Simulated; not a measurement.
## Input and output of a self-consistent single point for LiVO3 (Pnma, 20 atoms in the cell) (unnamed code)

Method of the run: PBE+U (plane waves, PAW; the unnamed code).

Input as run:

Unnamed-code input:
```yaml
crystal:
  lattice:
    - [5.058222, 0.000000, 0.000000]
    - [0.000000, 7.137145, 0.000000]
    - [0.000000, 0.000000, 5.041337]
  atoms:
    - { symbol: Li, position: [0.487700, 0.250000, 0.991600] }
    - { symbol: Li, position: [0.987700, 0.250000, 0.508400] }
    - { symbol: Li, position: [0.512300, 0.750000, 0.008400] }
    - { symbol: Li, position: [0.012300, 0.750000, 0.491600] }
    - { symbol: V, position: [0.000000, 0.000000, 0.000000], spin: 2.0 }
    - { symbol: V, position: [0.500000, 0.500000, 0.500000], spin: 2.0 }
    - { symbol: V, position: [0.000000, 0.500000, 0.000000], spin: 2.0 }
    - { symbol: V, position: [0.500000, 0.000000, 0.500000], spin: 2.0 }
    - { symbol: O, position: [0.031300, 0.250000, 0.058600] }
    - { symbol: O, position: [0.531300, 0.250000, 0.441400] }
    - { symbol: O, position: [0.968700, 0.750000, 0.941400] }
    - { symbol: O, position: [0.468700, 0.750000, 0.558600] }
    - { symbol: O, position: [0.288000, 0.537000, 0.213000] }
    - { symbol: O, position: [0.788000, 0.963000, 0.287000] }
    - { symbol: O, position: [0.712000, 0.037000, 0.787000] }
    - { symbol: O, position: [0.212000, 0.463000, 0.713000] }
    - { symbol: O, position: [0.712000, 0.463000, 0.787000] }
    - { symbol: O, position: [0.212000, 0.037000, 0.713000] }
    - { symbol: O, position: [0.288000, 0.963000, 0.213000] }
    - { symbol: O, position: [0.788000, 0.537000, 0.287000] }
basis:
  ecutwfc: 30.9 Ry
kpoints:
  mp_grid: { grid: [3, 3, 3] }
hamiltonian:
  xc: pbe
  pseudopotentials: { kind: paw }
  hubbard: { sites: [{ species: V, l: d, u_eff: 3.25 }] }
magnetization:
  spin_polarized: true
scf:
  occupations: { method: methfessel_paxton, width: 0.0037 Ry }
output:
  forces: true
  eigenvalues: true
  stress: true
```

Log, with long lists cut:

```
WARN dft: RAYON_NUM_THREADS=1 ignored (pool sized by the plan → 1); use --threads N
Li: projections on atomic orbitals take those of the free atom 1s2 2s1, of charge +0.00 (hamiltonian.pseudopotentials.projection_atoms) …
V: projections on atomic orbitals take those of the free atom [Ne] 3s2 3p6 3d3 4s2, of charge +0.00 (hamiltonian.pseudopotentials.projection_atoms) …
O: projections on atomic orbitals take those of the free atom [He] 2s2 2p4, of charge +0.00 (hamiltonian.pseudopotentials.projection_atoms) …
Pseudopotentials: kind: paw
Pseudopotential: Li, paw, valence charge 3
Pseudopotential: V, paw, valence charge 13
Pseudopotential: O, paw, valence charge 6
Crystal: 20 atoms, lattice volume = 181.999 Å³
Basis set: ecut = 420.4159175005146 eV, 3579 PW (Γ), exchange–correlation on 72×96×72 points (8 copies of the dense FFT grid, shifted against one another)
Bands: 92, of which v1, the nominal top of the filled ones, is band 68 counted from 1 (67 counted from 0)
Symmetry: 8 space group operations
Space group: Pnma (ITA 62), of the structure as read, at distance tolerance 5.7e-5 Å
Magnetic group: BNS 62.441 (UNI 539), of the structure as read, at distance tolerance 5.7e-5 Å
k-points: 8 of 27
Initial density: superposition of atomic densities (chi_scale 0.1, normalization cell, long waves kept (reshape's long-wave potential 0.00 eV rms))
Starting moments: Σ|m| = 8 μB on 4 of 20 sites
Initial wavefunctions: pseudopotential atomic-orbital guess
Eigensolver: davidson
Functional: x = pbe(κ = 0.804, μ = 0.2195149727645171), c = pbe(β = 0.06672455060314922)
SCF iter   1: F=—  HF=-19273.782560 eV  |F-HF|=—  |Δ(HF+E_count)|=         —  Δρ=6.81e-2 (↑4.37e-2 ↓6.81e-2)  dr2=5.61e0  dr2_m=4.01e0  M=0.560 μB ∫|m|=5.948 μB  β_m=0.30  ethr=3.10e-3  ⟨swp⟩=5.4  Hψ=4955  notcnv=0  defer=38
all-band conjugate gradients solve this SCF's bands
preconditioner: auto → Resta (q_TF=auto, 2.599 Å⁻¹)
spin=Collinear: Resta preconditioning applied to the charge; magnetization (m = ρ↑ − ρ↓) channel mixes plain (no charge-response kernel on spin).
SCF iter   2: F=—  HF=-19274.287224 eV  |F-HF|=—  |Δ(HF+E_count)|=   5.05e-1  Δρ=4.95e-2 (↑3.36e-2 ↓4.95e-2)  dr2=2.63e0  dr2_m=2.33e0  M=0.283 μB ∫|m|=5.660 μB  β_m=0.30  ethr=3.10e-3  ⟨swp⟩=2.0  Hψ=1781  notcnv=0  defer=290
preconditioner: auto → Kerker (q_TF=auto, 2.599 Å⁻¹)
   [... lines left out ...]
SCF iter  19: F=—  HF=-19276.260396 eV  |F-HF|=—  |Δ(HF+E_count)|=   4.79e-7  S|Δr|=    0.00e0  Δρ=1.80e-5 (↑1.80e-5 ↓8.46e-6)  dr2=1.15e-6  dr2_m=6.30e-8  M=0.000 μB ∫|m|=0.002 μB  β_m=0.84  ethr=2.71e-10  ⟨swp⟩=2.0  Hψ=2132  notcnv=0  defer=298
SCF iter  20: F=—  HF=-19276.260396 eV  |F-HF|=—  |Δ(HF+E_count)|=   2.12e-8  S|Δr|=    0.00e0  Δρ=5.68e-6 (↑1.45e-6 ↓5.68e-6)  dr2=3.39e-8  dr2_m=1.96e-8  M=0.000 μB ∫|m|=0.001 μB  β_m=0.92  ethr=7.35e-11  ⟨swp⟩=8.6  Hψ=7085  notcnv=0
SCF iter  21: F=—  HF=-19276.260396 eV  |F-HF|=—  |Δ(HF+E_count)|=   1.75e-8  S|Δr|=    0.00e0  Δρ=1.00e-6 (↑8.29e-7 ↓1.00e-6)  dr2=1.28e-10  dr2_m=1.36e-9  M=0.000 μB ∫|m|=0.000 μB  β_m=0.96  ethr=2.49e-11  ⟨swp⟩=2.5  Hψ=2962  notcnv=0
SCF iter  22: F=-19276.260396 eV  HF=-19276.260396 eV  |F-HF|=1.71e-9  |Δ(HF+E_count)|=   1.73e-9  S|Δr|=    0.00e0  Δρ=7.07e-7 (↑7.07e-7 ↓3.73e-7)  dr2=2.00e-9  dr2_m=7.54e-11  M=0.000 μB ∫|m|=0.000 μB  ethr=1.00e-12  ⟨swp⟩=2.0  Hψ=2623  notcnv=0
SCF 1 converged in 22 iterations: F = -19276.260396 eV  dr2 = 2.00e-9
WARN: the starting moments were not kept: the SCF closed with an absolute magnetisation of 4.0e-5 μB, where they sum to 8 μB in size (4 sites) …
Stability not checked (fill_not_monotonic)
SCF converged after 22 iterations
Magnetization: 0.0000 μB (68.0000 up, 68.0000 down)
Absolute magnetization: 0.0000 μB (∫|ρ↑−ρ↓|, with the PAW one-centre terms)
Spin contamination: 0.0000 ħ² per cell (⟨S²⟩ above its minimum at these occupations)
Per-site moments (μB) at R_I (Å): [(5.001837306033873e-9, 0.8906727490288802), (5.001837254539407e-9, 0.8906727490288802), (5.001837369962773e-9, 0.8906727490288802), (5.00183733060436e-9, 0.89067274902888), (3.425740407680333e-6, [...]
Free energy (F): -19276.260396 eV
Harris-Foulkes:  -19276.260396 eV  (|F-HF|=1.71e-9)
Internal energy: -19276.260396 eV  (E = F + TS)
E sigma→0 (E₀):  -19276.260396 eV
Fermi energy:    8.184177 eV
Step filling:    the computed levels leave a gap of 0.7654 eV = 15.2 smearing widths
--- Per-component energies (eV) ---
  E_band       = -1373.863497
  E_kinetic    = 3558.410389
  E_local      = -10050.659692  (includes V_loc(G=0)·N_el)
  E_nonlocal   = 224.586605
  E_hartree    = 3991.212140
   [... lines left out ...]
       16.881503       0.000000       0.000000
        0.000000      17.465661       0.000000
        0.000000       0.000000      16.076216
  P = ⅓ Tr σ = 16.8078 GPa (168.078 kbar)
  The stress holds the Pulay correction. Without it, at fixed plane waves, as pw.x and ABINIT print it: P = 16.0180 GPa
--- Band table (eV; the first three rows and the last of 16) ---
  k-point 0 ↑: bands = ["-57.6548", "-57.6528", "-57.6512", "-57.6499", "-36.2268", "-36.2258", "-36.2231", "-36.2230", "-31.5313", "-31.5227", "-31.5145", "-31.5144", "-31.5090", "-31.5062", "-31.4638", "-31.4621", "-31.4577", "-31.4510", [...]
  k-point 1 ↑: bands = ["-57.6540", "-57.6521", "-57.6521", "-57.6507", "-36.2262", "-36.2247", "-36.2241", "-36.2232", "-31.5282", "-31.5241", "-31.5014", "-31.5004", "-31.4949", "-31.4916", "-31.4725", "-31.4723", "-31.4652", "-31.4645", [...]
  k-point 2 ↑: bands = ["-57.6544", "-57.6534", "-57.6509", "-57.6503", "-36.2266", "-36.2260", "-36.2231", "-36.2230", "-31.5211", "-31.5157", "-31.5111", "-31.5077", "-31.5072", "-31.5040", "-31.4793", "-31.4752", "-31.4568", "-31.4543", [...]
  k-point 7 ↓: bands = ["-57.6530", "-57.6522", "-57.6521", "-57.6514", "-36.2255", "-36.2246", "-36.2242", "-36.2235", "-31.5186", "-31.5144", "-31.5112", "-31.5066", "-31.5001", "-31.4985", "-31.4783", "-31.4762", "-31.4653", "-31.4627", [...]
Occupation matrices written to occupation_matrices
```

The run converged in 22 iterations.

The starting cell was generated: these elements placed on a structure prototype, without a prior relaxation; it need not be a known phase or ordering of this composition. The starting moments vanished: the run ended non-magnetic, as expected for V⁵⁺ (d⁰), which has no d electrons to carry a moment. The program warned that a starting moment was not kept. With a pressure of about 17 GPa the cell is away from its equilibrium volume at this level. Forces in this geometry exceed 1 eV/Å. The unnamed code's pressure includes its estimate of the finite-basis (Pulay) stress. Without the estimate this run gives 16.02 GPa.

These are the values that this program gave, and no reference.

Cost on one core of a shared machine: roughly 40 s.
